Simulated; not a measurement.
```xyz
2
Lattice="12.5000 0.0000 0.0000 0.0000 11.0000 0.0000 0.0000 0.0000 3.0879" Properties=species:S:1:pos:R:3 pbc="T T T"
Mo     5.4559     5.5000     0.0000
Mo     7.0441     5.5000     1.5439
```

Levels: PBE (plane waves to 420 eV, PAW); r2SCAN (plane waves to 500 eV, PAW). Unmarked values and the geometry are of the first. Mesh 1×1×82. Collinear spin, started with parallel moments, which collapsed almost wholly. It repeats along c; a and b span vacuum. A model structure. Only distortions within the start's symmetry and period were free. Pairing along the axis, which can open a gap, is among the distortions not tried. Values not marked SOC lack spin–orbit coupling. No Hubbard term is applied. Fermi–Dirac width 0.02 eV.

Problem. Say what this body is, and give its properties.

Solution. Free zigzag chain of Mo atoms. A hypothetical model.
* **net spin moment**: 0.07 μB a period, so nearly non-magnetic
* **PBE gap**: none (under 0.01 eV)
* **r2SCAN gap at this geometry**: 0.02 eV, about the smearing width, so whether a gap opens is not settled
